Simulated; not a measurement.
## Input and output of a self-consistent single point for CsI (P1, 2 atoms in the cell) (unnamed code)

Level of theory: PBE, PAW files (plane waves; the unnamed code).

Input:

Unnamed-code input:
```yaml
crystal:
  lattice:
    - [4.665210, 0.000000, 0.000000]
    - [0.000000, 4.665210, 0.000000]
    - [0.000000, 0.000000, 4.665210]
  atoms:
    - { symbol: Cs, position: [-0.002770, 0.002905, 0.002388] }
    - { symbol: I, position: [0.502770, 0.497095, 0.497612] }
kpoints:
  mp_grid: { grid: [5, 5, 5] }
hamiltonian:
  xc: pbe
  pseudopotentials: { paw: { folder: ./paw }, kind: paw }
scf:
  occupations: { method: fixed }
output:
  forces: true
  eigenvalues: true
  stress: true
```

The program printed (abridged):

```
WARN basis.ecutwfc = 420 eV, the default
WARN dft: RAYON_NUM_THREADS=1 ignored (pool sized by the plan → 1); use --threads N
Pseudopotentials: kind: paw
Pseudopotential: Cs, paw, valence charge 9
Pseudopotential: I, paw, valence charge 17
Crystal: 2 atoms, lattice volume = 101.534 Å³
Basis set: ecut = 420 eV, 1935 PW (Γ), exchange–correlation on 64×64×64 points (8 copies of the dense FFT grid, shifted against one another)
Bands: 17, of which v1, the nominal top of the filled ones, is band 13 counted from 1 (12 counted from 0)
Symmetry: 1 space group operations
Space group: P1 (ITA 1), of the structure as read, at distance tolerance 4.7e-5 Å
k-points: 63 of 125 (time reversal used)
Initial density: superposition of atomic densities (chi_scale 0.1, normalization cell, long waves kept (reshape's long-wave potential 0.00 eV rms))
Initial wavefunctions: pseudopotential atomic-orbital guess
Eigensolver: davidson
Functional: x = pbe(κ = 0.804, μ = 0.2195149727645171), c = pbe(β = 0.06672455060314922)
SCF iter   1: F=—  HF=-13188.134899 eV  |F-HF|=—  |Δ(HF+E_count)|=         —  Δρ=3.47e-2  dr2=3.00e0  ethr=3.10e-3  ⟨swp⟩=4.4  Hψ=4946  notcnv=0  defer=97
all-band conjugate gradients solve this SCF's bands
preconditioner: auto → Resta (q_TF=auto, 2.174 Å⁻¹)
SCF iter   2: F=—  HF=-13187.090775 eV  |F-HF|=—  |Δ(HF+E_count)|=    1.04e0  Δρ=1.15e-2  dr2=3.12e-1  ethr=3.10e-3  ⟨swp⟩=3.0  Hψ=3403  notcnv=0  defer=83
SCF iter   3: F=—  HF=-13186.992223 eV  |F-HF|=—  |Δ(HF+E_count)|=   9.86e-2  Δρ=3.38e-3  dr2=1.90e-2  ethr=1.20e-3  ⟨swp⟩=3.9  Hψ=1889  notcnv=0  defer=117
SCF iter   4: F=—  HF=-13186.999650 eV  |F-HF|=—  |Δ(HF+E_count)|=   7.43e-3  Δρ=1.06e-3  dr2=2.02e-3  ethr=7.30e-5  ⟨swp⟩=2.9  Hψ=2031  notcnv=0  defer=119
SCF iter   5: F=—  HF=-13187.000187 eV  |F-HF|=—  |Δ(HF+E_count)|=   5.37e-4  Δρ=1.93e-4  dr2=4.65e-5  ethr=7.78e-6  ⟨swp⟩=2.9  Hψ=1953  notcnv=0  defer=120
SCF iter   6: F=—  HF=-13187.000299 eV  |F-HF|=—  |Δ(HF+E_count)|=   1.13e-4  Δρ=3.39e-5  dr2=1.14e-6  ethr=1.79e-7  ⟨swp⟩=2.2  Hψ=1945  notcnv=0  defer=118
SCF iter   7: F=-13187.000302 eV  HF=-13187.000302 eV  |F-HF|=7.01e-8  |Δ(HF+E_count)|=   2.90e-6  Δρ=6.59e-6  dr2=6.32e-8  ethr=3.85e-10  ⟨swp⟩=11.3  Hψ=7519  notcnv=0
SCF 1 converged in 7 iterations: F = -13187.000302 eV  dr2 = 6.32e-8
SCF converged after 7 iterations
Free energy (F): -13187.000302 eV
Harris-Foulkes:  -13187.000302 eV  (|F-HF|=7.01e-8)
Internal energy: -13187.000302 eV  (E = F + TS)
E sigma→0 (E₀):  -13187.000302 eV
Fermi energy:    3.433165 eV
--- Per-component energies (eV) ---
  E_band       = -447.244407
  E_kinetic    = 303.121543
  E_local      = -2691.943673  (includes V_loc(G=0)·N_el)
  E_nonlocal   = 138.886759
  E_hartree    = 1194.737454
  E_xc         = -287.917732
  E_vxc        = -249.253243  (∫ρ·V_xc dr)
  E_paw        = -9845.096780  (= ΣΔE_a)
  E_vpaw       = -337.530098  (= ΣTr[D̂ρ^β])
  E_aug_tail   = -0.002496  (compensation charges beyond the density's cutoff)
  E_ewald      = -1998.785377
  E_smearing   = -0.000000  (= −TS)
  E_closure    = 0.000000  (closes the sum)
  Σ components = -13187.000302   (vs F -13187.000302, Δ=0.00e0)
--- Forces (eV/Å), atoms counted from 1 ---
  atom   1  Cs     0.01348996    -0.01414420    -0.01163473
  atom   2  I     -0.01340297     0.01405744     0.01156398
  max |Σ_I F_I| component: 8.70e-5 eV/Å
--- Stress (GPa, compression-positive) ---
        0.014028      -0.003647      -0.003000
       -0.003647       0.013972       0.003146
       -0.003000       0.003146       0.014174
  P = ⅓ Tr σ = 0.0141 GPa (0.141 kbar)
  The stress holds the Pulay correction. Without it, at fixed plane waves, as pw.x and ABINIT print it: P = 0.0103 GPa
--- Band table (eV; the first three rows and the last of 63) ---
  k-point 0: bands = ["-39.3710", "-39.3710", "-39.3710", "-39.3698", "-39.3698", "-16.9891", "-7.0881", "-3.6974", "-3.6974", "-3.6974", "3.3778", "3.3779", "3.3785", "7.1603", "7.7536", "7.7540", "11.1122"]
  k-point 1: bands = ["-39.3710", "-39.3710", "-39.3710", "-39.3698", "-39.3698", "-16.9828", "-7.0877", "-3.7468", "-3.6807", "-3.6806", "2.8258", "3.3408", "3.3411", "7.9132", "7.9753", "8.4947", "11.0053"]
  k-point 2: bands = ["-39.3710", "-39.3710", "-39.3710", "-39.3698", "-39.3697", "-16.9725", "-7.0894", "-3.8155", "-3.6533", "-3.6532", "2.1642", "3.2782", "3.2784", "8.5314", "9.3008", "9.7790", "10.5215"]
  k-point 62: bands = ["-39.3710", "-39.3710", "-39.3710", "-39.3698", "-39.3697", "-16.9609", "-7.0066", "-3.8902", "-3.7587", "-3.7468", "2.4432", "2.9091", "3.1197", "9.0323", "9.1110", "9.3523", "10.4605"]
```

The run converged in 7 iterations.

The starting cell comes from a database of computed structures (which also holds hypothetical and non-ambient phases and stackings), without a prior relaxation at this level. Its atoms were displaced at random from the sites of space group no. 221. Spin-orbit coupling is off. The unnamed code's pressure includes its estimate of the finite-basis (Pulay) stress.
